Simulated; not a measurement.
A computed series for BeTe: response to strain

The parent structure is BeTe in the zinc blende structure (space group F-43m, No. 216; a = 5.664 Å). Axes: x, y, z lie along the cube axes.

Strains are applied to the cell and any free atomic positions relax; under biaxial strain the out-of-plane vector relaxes too.

Computed with PBE/PAW, without spin-orbit coupling.

Notes on the quantities. energy relative to the base: free energy F.

```csv
case,volume per atom,smallest direct gap,electron mass,energy relative to the base,band gap
base,22.71 Å³,3.64 eV,"1.9 mₑ along k, 0.26 mₑ across (at X)",0 meV/atom,2.03 eV
"biaxial strain −2.63 %, plane normal [001], relaxed out of plane",21.95 Å³,3.50 eV,"1.7 mₑ along k, 0.26 mₑ across (at X)",+11 meV/atom,1.75 eV
"biaxial strain −0.36 %, plane normal [001], relaxed out of plane",22.61 Å³,3.62 eV,"2.0 mₑ along k, 0.26 mₑ across (at X)",+0.2 meV/atom,1.99 eV
"biaxial strain +1.38 %, plane normal [001], relaxed out of plane",23.10 Å³,3.50 eV,"2.2 mₑ along k, 0.27 mₑ across (at X)",+2.7 meV/atom,1.89 eV
uniaxial strain ε_zz = +2.83 %,23.35 Å³,3.45 eV,"2.1 mₑ along k, 0.27 mₑ across (at X)",+5.3 meV/atom,1.98 eV
uniaxial strain ε_zz = +5.20 %,23.89 Å³,3.23 eV,"2.4 mₑ along k, 0.27 mₑ across (at X)",+18 meV/atom,1.95 eV
```

Spin-orbit coupling, missing from the scalar runs, can matter with Te. Masses are band curvatures over ±0.01 Å⁻¹ around the edge. Along k means along the line from Γ to the band edge. Stability against distortions was not tested.
